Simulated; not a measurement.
A geometry from early in the relaxation of N on the 1x1 (111) surface of fcc Ag, one in a 2x1 cell, started at the site 'hollow Ag-Ag-Ag over Ag at depth 4.7 Å'.

```
CELL_PARAMETERS angstrom
      5.86677     0.00000     0.00000
     -1.46669     2.54038     0.00000
      0.00000     0.00000    26.50000
ATOMIC_POSITIONS crystal
  Ag 0.16667 0.66667 0.36572
  Ag 0.66667 0.66667 0.36572
  Ag 0.33333 0.33333 0.45551
  Ag 0.83333 0.33333 0.45551
  Ag 0.00000 0.00000 0.54449
  Ag 0.50000 0.00000 0.54449
  Ag 0.16667 0.66667 0.63428
  Ag 0.66667 0.66667 0.63428
  N  0.33333 0.33333 0.68862
```

Slab: 9 atoms, 7.1 Å thick at the start under the adsorbate (thin: gaps and levels are the slab's own); k 6x12x1, smearing 0.1 eV, dipole-corrected; one frame; symmetry of the start imposed; spin-polarised, no spin-orbit, no U, no dispersion correction.

Problem. Which of the free atoms feel forces over three tenths of the largest with PBE, and what are they? Held atoms (counted from 1): 1, 2, 3, 4.

Solution. 

```
atom  Fx (eV/Å)     Fy     Fz
----  ---------  -----  -----
N9        -0.08  -0.05  -1.72
Ag7        0.03   0.02   1.20
```
